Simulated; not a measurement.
Take KNbO3 in the cubic perovskite structure (space group Pm-3m, No. 221) as the base.

```
KNbO3
1.0
    3.98649     0.00000     0.00000
    0.00000     3.98649     0.00000
    0.00000     0.00000     3.98649
K Nb O
1 1 3
Cartesian
  0.00000   0.00000   0.00000
  1.99325   1.99325   1.99325
  0.00000   1.99325   1.99325
  1.99325   1.99325   0.00000
  1.99325   0.00000   1.99325
```

Cartesian axes are those of the cell as printed.

Method: PBEsol, PAW, cutoff 420 eV, no spin-orbit coupling.

Strains are applied to the cell and any free atomic positions relax.

One change was made to it. Results:

```json
[
 {"quantity": "pressure (mean of the normal stresses, compression positive)", "base": "0.00 GPa", "after": "1.47 GPa"},
 {"quantity": "band gap", "base": "1.53 eV", "after": "1.53 eV"},
 {"quantity": "shortest interatomic distance", "base": "199.3 pm", "after": "197.8 pm"}
]
```

**Question.** Name the change that was made.
A) uniaxial strain ε_zz = −0.75 %
B) uniaxial strain ε_yy = −5.80 %
C) uniaxial strain ε_xx = −1.06 %

**Answer.** A, uniaxial strain ε_zz = −0.75 %. For comparison, the pressure in the other runs: uniaxial strain ε_yy = −5.80 % gives 14.49 GPa; uniaxial strain ε_xx = −1.06 % gives 2.11 GPa.

Whether these cells are dynamically stable was not tested. Many cubic perovskites are stable only at high temperature; tilts and polar distortions were not tested. This is not the structure that KNbO3 has at room temperature and ambient pressure.
